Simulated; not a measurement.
Consider Ir in the fcc (Cu type) structure (space group Fm-3m, No. 225; a = 3.871 Å).

One thing is altered: the cell is scaled by 1.0055 in all directions; the atoms relax in the strained cell.

Levels (PAW): PBE (420 eV, without spin-orbit coupling); r2SCAN (500 eV, no spin-orbit coupling).

The geometry is relaxed with PBE.

| Quantity | Result |
|---|---|
| PBE pressure | -5.5 GPa |

### Question
What does r2SCAN give at this geometry for the pressure?

### Answer
The pressure falls by 7.2 GPa, from -5.5 GPa to -12.7 GPa.

Single points use the geometry relaxed with PBE. Their cutoffs differ, which shifts pressures a little. Stability against distortions to lower symmetry was not tested. The final runs are not spin-polarised.
